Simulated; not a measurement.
The reference is MgB₂ (space group P6/mmm, No. 191; relaxed with 0.1 eV smearing).

```xyz
3
Lattice="3.0753 0.0000 0.0000 -1.5377 2.6633 0.0000 0.0000 0.0000 3.5248" Properties=species:S:1:pos:R:3 pbc="T T T"
Mg     0.0000     0.0000     0.0000
B      1.5377     0.8878     1.7624
B      0.0000     1.7755     1.7624
```

Cartesian axes are those of the cell as printed.

All numbers come from PBE, PAW, 420 eV (scalar-relativistic without spin-orbit coupling).

Base values:

| Property | Value |
|---|---|
| Pressure | 0.0 GPa |
| Shortest interatomic distance | 1.776 Å |

Modification: uniaxial strain ε_xx = +1.00 %, all other strain components held at zero; the atoms relax in the strained cell.

Task: What does the calculation give for the pressure, shortest interatomic distance and energy relative to the base after the change?

Result: The pressure (mean of the normal stresses, compression positive) goes from zero to -1.7 GPa; the shortest interatomic distance increases by 0.0038 Å to 1.779 Å; the energy rises by 1.3 meV/atom.

Whether these cells are dynamically stable was not tested. The final runs are not spin-polarised.
